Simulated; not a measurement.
ZnO-ML on WSe2 (WSe2 trigonal-prismatic (1H); facing atoms over hollows or bridges; ZnO-ML a predicted or substrate-bound sheet, here free; layers strained to one cell), space group P3m1.

The geometry comes from a PBE+D3(BJ) relaxation.

```
CELL_PARAMETERS angstrom
      3.28548     0.00000     0.00000
     -1.64274     2.84531     0.00000
      0.00000     0.00000    24.71000
ATOMIC_POSITIONS crystal
  Se 0.66667 0.33333 0.37015
  W  0.33333 0.66667 0.43835
  Se 0.66667 0.33333 0.50641
  Zn 0.33333 0.66667 0.62610
  O  0.00000 0.00000 0.62718
```

Computed with HSE06 (plane waves to 420 eV, PAW). Scalar-relativistic, without spin–orbit coupling; with elements this heavy it can move edges by tenths of an eV. Its k-point mesh 9×9×1, Fermi–Dirac width 0.01 eV. HSE06 ran on meshes of its own (9×9×1); its edges and gaps are taken over the mesh and over extra points off it, mostly where PBE has its edges. A dipole correction is on.

### Question
List the levels next to the gap at (0.333, 0.333, 0.000) of this cell's own (folded) zone, from the top of the valence band (the table ends after a fixed count of bands, which can cut a degenerate set).

### Answer
```
band  E − E_v (eV)
----  ------------
v4          -3.769
v3          -2.761
v2          -1.578
v1           0.000
c1           2.116
c2           3.453
c3           4.218
c4           5.879
```
